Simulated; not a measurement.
The parent structure is SnO2 in the rutile structure (space group P4_2/mnm, No. 136; a = 4.828 Å, c = 3.238 Å).

Method: Kohn–Sham DFT with the PBE functional, run with PAW and 420 eV plane waves, without spin-orbit coupling or spin polarisation (magnetic states, which heavy hole doping of the O 2p bands can favour, were not tried).

Carriers are added at fixed cell with a uniform background, and the atoms are relaxed; the Fermi–Dirac width is that of 300 K.

One change was made to it. Results:

| quantity | base | after |
|---|---|---|
| gap between the host's bands | 0.68 eV | 0.80 eV |
| Fermi level relative to the doped band's edge (positive inside the band; to 0.05 eV) | – | +0.35 eV |
| gap character | direct at Γ | direct at Γ |

Task: Which of these changes matches the shifts?
(A) electrons 2.0×10^22 cm⁻³
(B) holes 3.0×10^21 cm⁻³
(C) holes 5.0×10^21 cm⁻³
(D) holes 2.0×10^22 cm⁻³
(E) electrons 5.0×10^21 cm⁻³

Result: B, holes 3.0×10^21 cm⁻³. For comparison, the gap between the host's bands in the other runs: electrons 5.0×10^21 cm⁻³ gives 0.63 eV; electrons 2.0×10^22 cm⁻³ gives 0.53 eV; holes 2.0×10^22 cm⁻³ gives 1.43 eV; holes 5.0×10^21 cm⁻³ gives 0.88 eV.

Charged cell with a jellium background: band edges are those of the host's band count, energies are not comparable with the neutral cell, and many-body gap narrowing is missing. Whether these cells are dynamically stable was not tested.
